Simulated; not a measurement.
# ZnGeP2: pressure series

The reference is ZnGeP$_{2}$ in the chalcopyrite structure (space group I-42d, No. 122; a = 5.447 Å, c = 10.730 Å).

Cell and atoms are relaxed at each pressure.

Calculations: r2SCAN, no spin-orbit coupling.

| pressure (GPa) | volume per atom (Å³/atom) |
|---|---|
| -2 | 20.399 |
| -1 | 20.138 |
| 0 | 19.896 |
| 2.1 | ? |
| 4.5 | 18.966 |
| 9 | 18.226 |
| 15 | 17.429 |
| 22.5 | 16.634 |
| 30 | 15.986 |

Task: Fit the third-order Birch–Murnaghan form P(V) = (3B₀/2)[(V₀/V)^(7/3) − (V₀/V)^(5/3)]·[1 + (3/4)(B₀′ − 4)((V₀/V)^(2/3) − 1)] (squares taken in P) to the rows shown and predict the withheld row.

Result: Least squares on the printed values gives V₀ = 19.896 Å³/atom, B₀ = 84.8 GPa, B₀′ = 4.4; this predicts 19.433 Å³/atom, and the run gives 19.431 Å³/atom, 0.002 lower.

Load acts through the strain it causes; cell and atoms are relaxed under it. Stability against distortions was not tested. Competing high-pressure phases were not computed.
